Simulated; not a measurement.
Data:

```yaml
crystal:
  lattice:
    - [3.50046, 0.00000, 0.00000]
    - [1.75023, 3.03149, 0.00000]
    - [0.00000, 0.00000, 25.48212]
  atoms:
    - { symbol: Te, position: [0.33333, 0.33333, 0.29433] }
    - { symbol: Mo, position: [0.66667, 0.66667, 0.36560] }
    - { symbol: Te, position: [0.33333, 0.33333, 0.43696] }
    - { symbol: Te, position: [0.66667, 0.66667, 0.56304] }
    - { symbol: Mo, position: [0.33333, 0.33333, 0.63440] }
    - { symbol: Te, position: [0.66667, 0.66667, 0.70567] }
```

No spin polarisation.

Level of theory: PBE-D3(BJ), spin-orbit coupling left out. k-mesh 11×11×1 (Γ-centred); smearing 0.05 eV (Fermi–Dirac). The cell is a slab with vacuum along z.

Question: What valence-band top at Γ (three highest levels, from the VBM) does the calculation give?

Answer: 0.00, -0.88, -0.97 eV.

Question: Estimate the band gap.

Answer: 0.83 eV.

Question: Estimate the layer's space group (with vacuum).

Answer: P-3m1 (No. 164).

Question: Predict the gap character.

Answer: Indirect, Γ → K–Γ (44 % along).

Spin-orbit coupling, missing from the scalar runs, can matter with Te. No phonon test of stability was made. The cell was made from MoTe₂ in the 2H-MoS2 type structure (space group P6_3/mmc, No. 194; layered, stacked along the Cartesian z axis) by this change: a free-standing slab of 2 layers (6 atoms, 3 a layer) is cut normal to the stacking axis, with 15 Å of vacuum and the in-plane cell relaxed. The program warned that a D3 coordination switch lies within reach, so dispersion energies are less smooth here.
